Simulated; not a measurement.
**CsPbBr3: pressure series**

Consider CsPbBr3 in the cubic perovskite structure (space group Pm-3m, No. 221).

```
CsPbBr3
1.0
    5.93761     0.00000     0.00000
    0.00000     5.93761     0.00000
    0.00000     0.00000     5.93761
Cs Pb Br
1 1 3
Direct
  0.00000   0.00000   0.00000
  0.50000   0.50000   0.50000
  0.00000   0.50000   0.50000
  0.50000   0.50000   0.00000
  0.50000   0.00000   0.50000
```

Cell and atoms are relaxed at each pressure.

Level of theory: r2SCAN (plane waves to 500 eV, PAW, scalar-relativistic without spin-orbit coupling).

Only one of these has no band gap. Which?
(A) pressure 60 GPa
(B) pressure 1.8 GPa
(C) pressure 9 GPa

A, pressure 60 GPa. Computed: pressure 1.8 GPa: 1.71 eV; pressure 9 GPa: 0.70 eV; pressure 60 GPa: zero

The mesh was chosen for an insulator and is coarse for the gapless case. Spin-orbit coupling, missing from these scalar runs, strongly lowers the gaps of lead halide perovskites, so the gap of 0.70 eV at 9 GPa may not survive it; the answer holds for the scalar-relativistic level. Load acts through the strain it causes; cell and atoms are relaxed under it. No phonon test of stability was made. No other phases were tried under pressure. All final runs are without spin polarisation. Many cubic perovskites are stable only at high temperature; tilts and polar distortions were not tested. This is not the structure that CsPbBr3 has at room temperature and ambient pressure. The zero or small gap of CsPbBr3 under pressure 60 GPa can change with the level of theory.

The program is an electronic-structure code.
